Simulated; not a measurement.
**Band gap of LuF3 (P-3m1, No. 164; start mp-1207204) at several levels of theory**

No measured value is used here.

| level (code) | value (eV) |
|---|---|
| LDA | 6.43 |
| PBEsol | 6.63 |
| PBEsol+SOC | 6.26 (indirect) |
| r²SCAN | 7.25 |
| r²SCAN+SOC | 6.82 (indirect) |
| HSE06 | 9.43 |
| HSE06+SOC | 9.31 (indirect) |
| PBE0 | 10.20 |
| r²SCAN0 | 10.55 |

Computed values are for a static lattice. Spin–orbit coupling is included only where a level's name says +SOC; with heavier elements it mostly lowers gaps and can invert bands.  HSE06, HSE06+SOC, PBE0, r²SCAN0: the gap is read on the k mesh or supercell of the run alone and can be too large. Values are at the PBEsol cell. Cutoffs and k meshes differ between the levels. The program's density-functional and Hartree–Fock values are scalar-relativistic unless marked +SOC, with PAW data made under PBE.

A start named mp-… is a Materials Project structure, which can be a computed phase never made.

The program is a first-principles code.
